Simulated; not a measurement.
Start from CaF2 (space group Pnma, No. 62; a = 5.904 Å, b = 3.564 Å, c = 6.952 Å; a cell from a computed database, its experimental status unchecked). Axes: x, y, z lie along a, b, c of the conventional cell.

The values are results of PBEsol (PAW, no SOC), not measurements.

It is then changed as follows: the cell is scaled by 0.9874 in all directions; the atoms relax in the strained cell.

### Question
Predict the stress tensor and what it implies for the stiffness.

### Answer
Stress of the strained cell less that of the base (GPa, compression positive):
```
   3.43    0.00    0.00
   0.00    3.06    0.00
   0.00    0.00    3.58
```

Then B = −ΔP/(ΔV/V₀) with ΔV/V₀ = -0.0373 gives secant stiffness values (nonlinear terms included at this strain): B (at held cell shape, above the free-shape value) ≈ 90 GPa.

As a check, the harmonic strain energy −½ V₀ Δσ:ε is 4.8 meV/atom; the computed energy rise is 4.6 meV/atom.

Whether these cells are dynamically stable was not tested.
